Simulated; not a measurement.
Consider a (001) superlattice of 1 double layers of CdTe and 5 of HgTe (both in the zinc blende type), in-plane lattice that of CdTe; the cell holds Cd1Te6Hg5.

Computed with PBE (plane waves to 420 eV, PAW). Spin–orbit coupling is left out; with elements this heavy it can move edges by tenths of an eV. Its k-point mesh 7×7×2, Fermi–Dirac width 0.01 eV.

**Question.** Predict its period and gap.

**Answer.** 
| Property | Result |
|---|---|
| period | 20.02 Å |
| in-plane lattice vector | 4.680 Å |
| PBE gap of the superlattice over the mesh and listed points off it | under 0.05 eV |
